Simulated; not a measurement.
## Effect of biaxial strain +2.25 %, plane normal [001], relaxed out of plane on ZnSiP2

Consider ZnSiP₂ in the chalcopyrite structure (space group I-42d, No. 122; a = 5.306 Å, c = 10.380 Å). Axes: x, y, z lie along a, b, c of the conventional cell.

It is then changed as follows: biaxial strain +2.25 %, plane normal [001], relaxed out of plane (Cartesian); in-plane vectors clamped, the third vector and the atoms free.

Computed with LDA, no spin-orbit coupling. Settings: 9×9×9 k-points, 0.05 eV Fermi–Dirac smearing.

```json
[
 {"quantity": "volume per atom", "base": "18.27 Å³", "changed": "18.68 Å³", "shift": "+0.41 Å³"},
 {"quantity": "space group", "base": "I-42d (No. 122)", "changed": "I-42d (No. 122)", "shift": "–"},
 {"quantity": "energy relative to the base (free energy F)", "base": "0 meV/atom", "changed": "+8.3 meV/atom", "shift": "+8.3 meV/atom"},
 {"quantity": "pressure (mean of the normal stresses, compression positive)", "base": "0.00 GPa", "changed": "-2.10 GPa", "shift": "-2.10 GPa"},
 {"quantity": "band gap", "base": "1.11 eV", "changed": "0.86 eV", "shift": "-0.25 eV"},
 {"quantity": "gap character", "base": "direct at Γ", "changed": "direct at Γ", "shift": "–"},
 {"quantity": "width of the top valence band", "base": "1.35 eV", "changed": "1.42 eV", "shift": "+0.07 eV"},
 {"quantity": "electron mass", "base": "1.5 mₑ along c, 0.24 mₑ across (at Γ)", "changed": "2.5 mₑ out of plane, 0.26 mₑ in plane (at Γ)", "shift": "–"},
 {"quantity": "hole mass", "base": "0.17 mₑ along c, 0.36 mₑ across (at Γ)", "changed": "0.16 mₑ out of plane, 0.35 mₑ in plane (at Γ)", "shift": "–"},
 {"quantity": "valence-band top at Γ (three highest levels, from the VBM)", "base": "0.00, -0.11, -0.11 eV", "changed": "0.00, -0.31, -0.31 eV", "shift": "–"},
 {"quantity": "out-of-plane strain", "base": "–", "changed": "-2.20 %", "shift": "–"},
 {"quantity": "ratio −ε⊥/ε∥", "base": "–", "changed": "0.98", "shift": "–"},
 {"quantity": "mean in-plane stress (compression positive)", "base": "–", "changed": "-3.1 GPa", "shift": "–"}
]
```

Cost of the whole job for the changed cell (relaxation, final SCF and bands): very roughly 6 core-minutes.

Masses are band curvatures over ±0.01 Å⁻¹ around the edge. No phonon test of stability was made.
